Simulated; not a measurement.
The reference is CdGeAs2 in the chalcopyrite structure (space group I-42d, No. 122; a = 6.048 Å, c = 11.488 Å). Axes: x, y, z lie along a, b, c of the conventional cell.

All numbers come from PBE (PAW; 420 eV plane waves; spin-orbit coupling left out).

It is then changed as follows: the cell is compressed by 0.75 % along x with no lateral relaxation; the atoms relax in the strained cell.

### Question
Predict the stress tensor and what it implies for the stiffness.

### Answer
Stress of the strained cell less that of the base (GPa, compression positive):
```
   0.60    0.00    0.00
   0.00    0.31    0.00
   0.00    0.00    0.32
```

Then −Δσ_ii/ε with ε = -0.0075 gives relaxed-ion elastic constants: C11 ≈ 80 GPa, C12 ≈ 41 GPa and C13 ≈ 42 GPa.

No phonon test of stability was made.
